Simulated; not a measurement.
Take PbS in the rock salt structure (space group Fm-3m, No. 225; a = 5.9028 Å) as the base.

Levels (PAW, earlier PAW set): PBEsol (420 eV, no spin-orbit coupling); HSE06 (420 eV, without spin-orbit coupling).

Its gap is 0.20 eV with PBEsol and 0.73 eV with HSE06.

It is then changed as follows: an isotropic linear strain of +0.58 %; the atoms relax in the strained cell.

With PBEsol the gap becomes 0.27 eV.

Question: If the HSE06 correction stayed the same, what would the HSE06 gap be, and what does the HSE06 run give?

Answer: A rigid correction of +0.53 eV gives 0.80 eV. The HSE06 run gives 0.81 eV, so the two effects roughly add.

Single points use the geometry relaxed with PBEsol. HSE06 was sampled on its mesh, a few special points and the semilocal edge points, so its gap is an upper bound. With Pb present, leaving out spin-orbit coupling can change the band edges. Whether these cells are dynamically stable was not tested. PbS is a narrow-gap semiconductor in reality too.
